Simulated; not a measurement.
**Habitual settings against a tight run: a (101) slab of YN (cut from a parent of space group no. 225; 24 atoms in the cell)**

Self-consistent single point.

```yaml
crystal:
  lattice:
    - [4.82327, 0.00000, 0.00000]
    - [0.00000, 6.82113, 0.00000]
    - [0.00000, 0.00000, 22.65620]
  atoms:
    - { symbol: Y, position: [0.00000, 0.62500, 0.38538] }
    - { symbol: Y, position: [0.50000, 0.37500, 0.30897] }
    - { symbol: Y, position: [0.00000, 0.12500, 0.38538] }
    - { symbol: Y, position: [0.50000, 0.87500, 0.30897] }
    - { symbol: Y, position: [0.00000, 0.12500, 0.53821] }
    - { symbol: Y, position: [0.50000, 0.87500, 0.46179] }
    - { symbol: Y, position: [0.00000, 0.62500, 0.53821] }
    - { symbol: Y, position: [0.50000, 0.37500, 0.46179] }
    - { symbol: Y, position: [0.00000, 0.62500, 0.69103] }
    - { symbol: Y, position: [0.50000, 0.37500, 0.61462] }
    - { symbol: Y, position: [0.00000, 0.12500, 0.69103] }
    - { symbol: Y, position: [0.50000, 0.87500, 0.61462] }
    - { symbol: N, position: [0.00000, 0.87500, 0.30897] }
    - { symbol: N, position: [0.50000, 0.12500, 0.38538] }
    - { symbol: N, position: [0.00000, 0.37500, 0.30897] }
    - { symbol: N, position: [0.50000, 0.62500, 0.38538] }
    - { symbol: N, position: [0.00000, 0.37500, 0.46179] }
    - { symbol: N, position: [0.50000, 0.62500, 0.53821] }
    - { symbol: N, position: [0.00000, 0.87500, 0.46179] }
    - { symbol: N, position: [0.50000, 0.12500, 0.53821] }
    - { symbol: N, position: [0.00000, 0.87500, 0.61462] }
    - { symbol: N, position: [0.50000, 0.12500, 0.69103] }
    - { symbol: N, position: [0.00000, 0.37500, 0.61462] }
    - { symbol: N, position: [0.50000, 0.62500, 0.69103] }
```

Method of the run: PBE, PAW files (plane waves).

Base settings: basis.ecutwfc = 420 eV; kpoints.mp_grid.grid = 4 3 1; hamiltonian.xc = pbe; hamiltonian.pseudopotentials = {kind: paw} (the program's default PAW files); scf.occupations.method = gaussian; scf.occupations.width = 0.1 eV.

Tight run (finer mesh or higher cutoff; not a proven limit): basis.ecutwfc: 420 eV → 590 eV; kpoints.mp_grid.grid: 4 3 1 → 6 5 1; scf.convergence.dr2_threshold: default (1e-07 eV) → 1e-09 eV. It gave Fermi level (on the code's own zero) 4.54 eV; pressure averaged over the cell with its vacuum -0.37 GPa; largest force (vector length) 1.470 eV/Å.

Quick runs, as changes from the base:
- A: the base itself
- B: kpoints.mp_grid.grid: 4 3 1 → 4 4 1; scf.occupations.width: 0.1 eV → 0.136 eV
- C: basis.ecutwfc: 420 eV → 335 eV; kpoints.mp_grid.grid: 4 3 1 → 2 2 1; scf.occupations.method: gaussian → fermi_dirac; scf.occupations.width: 0.1 eV → 0.272 eV
- D: basis.ecutwfc: 420 eV → 295 eV; kpoints.mp_grid.grid: 4 3 1 → 4 4 1

Energies are extrapolated to zero smearing width, which holds to low order in the width alone.

Dashes: time of A, D, under 30 s.

The count of work is k-points × plane waves × bands × iterations; it is no time. Core times come from one kind of shared machine and are given to one figure; runs under 30 s give none.

The starting cell comes from a database of computed structures (which also holds hypothetical and non-ambient phases and stackings), without a prior relaxation at this level. The slab is cut from that crystal, and its faces are unrelaxed. Its lattice was rescaled in the plane by a random factor within 2.5 % of one. Spin polarisation is off, though cut faces can carry moments; the slab shows no gap. In the base run, forces exceed 1 eV/Å.

| run | energy less tight (meV/atom) | largest miss in a force vector (eV/Å) | count of work / tight | core time / tight (rough) |
|---|---|---|---|---|
| A | 1.2 | 0.024 | 0.26 | – |
| B | 1.1 | 0.035 | 0.39 | 0.5 |
| C | 83.3 | 0.466 | 0.17 | 0.3 |
| D | 114.7 | 0.025 | 0.23 | – |

Among the runs at the tight run's level, the energy misses run from 1.1 to 114.7 meV/atom.

Left out of this page: 2 runs of the series outside the window shown, repeating another row's setting, or not comparable.

Keys are those of the program.
